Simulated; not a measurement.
Consider BN (space group P6_3/mmc, No. 194; a = 2.506 Å, c = 6.615 Å; layered, stacked along the Cartesian z axis). Axes: x lies along a and z along c of the hexagonal cell.

Level of theory: PBE-D3(BJ), PAW, cutoff 420 eV, no spin-orbit coupling.

Now apply this change: uniaxial strain ε_xx = +2.40 %, all other strain components held at zero; the atoms relax in the strained cell.

Q: Predict the stress tensor and what it implies for the stiffness.

A: Stress of the strained cell less that of the base (GPa, compression positive):
```
 -19.78    0.00    0.00
   0.00   -4.39    0.00
   0.00    0.00    0.03
```

Then −Δσ_ii/ε with ε = 0.0240 gives secant stiffness values (nonlinear terms included at this strain): C11 ≈ 824 GPa and C12 ≈ 183 GPa.

As a check, the harmonic strain energy −½ V₀ Δσ:ε is 13 meV/atom; the computed energy rise is 14 meV/atom.

Stability against distortions was not tested.
